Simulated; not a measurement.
**MgS: stress against strain**

MgS (rock salt, Fm-3m, 17.879 Å³/atom at rest, cube axes along x, y and z) under a strain ε along a cube axis (axis z), the other axes held. PBE in a plane-wave DFT program (PAW, default set), 420 eV, 11×11×11 Γ-centred mesh, Fermi-Dirac smearing 0.05 eV; ions are relaxed within the symmetry of each cell. Stress is positive for a compressed cell.

Here s stands for strain and y for stress zz.

| strain (%) | stress zz (GPa) |
|---|---|
| -1.50 | 2.28 |
| -1.00 | 1.48 |
| -0.50 | 0.72 |
| 0.00 | 0.00 |
| 0.50 | -0.67 |
| 1.00 | -1.30 |
| 1.50 | -1.90 |
| 3.00 | ? |

Fit y of the 7 rows that show it with a straight line. Means: s 0, y 0.087. About the means, the sum of products is -9.7450 and the sum of squares of s is 7.0000; the slope is their ratio. Least squares gives y = 0.087 - 1.3921·s. Residuals (row less fit): 0.105, 0.001, -0.063, -0.087, -0.061, 0.005, 0.101; standard error 0.085 (degrees of freedom: 5). The slope gives the elastic constant C11 = 139 ± 3 GPa.

Problem. What does the fit predict for y at s = 3.00, and how far is the calculated value from it?

Solution. y = 0.087 - 1.3921 × 3.0 = -4.089 GPa. The calculation gives -3.47 GPa, 0.619 GPa above the prediction (10.8 % of the range of y in the table). The row lies outside the fitted rows, so this is an extrapolation. From the scatter of the fitted rows alone, a prediction at this place has a standard error of 0.133 GPa, so the miss is 4.7 times that.

One order more, fitted to all 13 runs of the series, follows each within 0.02, so the miss is the next term of a smooth law. Rows are the converged runs of the series near zero and its far end; series whose fitted rows scatter by over a few per cent of the range, as at a crossing or softening among them, aren't shown in this form. Most that stay on the fit to the last digits aren't either.
